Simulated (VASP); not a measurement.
## PbTe: energy against the displacement of an atom

PbTe (rock salt, Fm-3m, 33.406 Å³/atom and stress up to 0.03 GPa in the relaxed cell, cube axes along x, y and z) under a displacement u of the Pb atom at (0.000, 0.000, 0.000) Å, one of 2 in the cell, and of all its periodic images, along (1, 1, 1). PBEsol in VASP (plane waves, PAW), 480 eV, 8×8×8 Γ-centred mesh, Gaussian smearing 0.05 eV; the cell and the other atoms are held.

Here q stands for square of the displacement and y for E less E0.

| square of the displacement (Å²) | E less E0 (meV/cell) |
|---|---|
| 0.0000 | 0.0 |
| 0.0004 | 0.1 |
| 0.0016 | 0.4 |
| 0.0049 | 1.3 |
| 0.0324 | ? |

The 4 complete rows are fitted with a straight line, y against q. Means: q 0.0017250, y 0.45. About the means, the sum of products is 0.0039450 and the sum of squares of q is 1.4827e-5; the slope is their ratio. Least squares gives y = -0.01 + 266·q. Residuals (row less fit): 0.01, 0.00, -0.02, 0.01; standard error 0.01 (degrees of freedom: 2). By inversion symmetry the energy is the same for u and −u. Twice the slope estimates the force constant of this zone-centre displacement, 0.532 ± 0.007 eV/Å²; the ± is the fit's standard error only, and anharmonicity within the fitted rows puts this value slightly above the harmonic limit.

**Question.** Predict the withheld y at q = 0.0324 from the fit, and compare with the calculation.

**Answer.** y = -0.01 + 266 × 0.0324 = 8.61 meV/cell. The calculation gives 11.2 meV/cell, 2.59 meV/cell above the prediction (23.1 % of the range of y in the table). The row lies outside the fitted rows, so this is an extrapolation. The scatter of the fitted rows lies at the last printed digit.

A polynomial of degree 2 through the 6 other runs of the series gives 11.3 there, so most of the miss is curvature that the fit leaves out. Spin-orbit coupling is left out, which can shift these values for the heavy elements here. Rows are the converged runs of the series near zero and its far end, less any whose ions stayed unrelaxed beside relaxed ones; series whose fitted rows scatter by over a few per cent of the range, as at a crossing or softening among them, aren't shown in this form. Most that stay on the fit to the last digits aren't either.
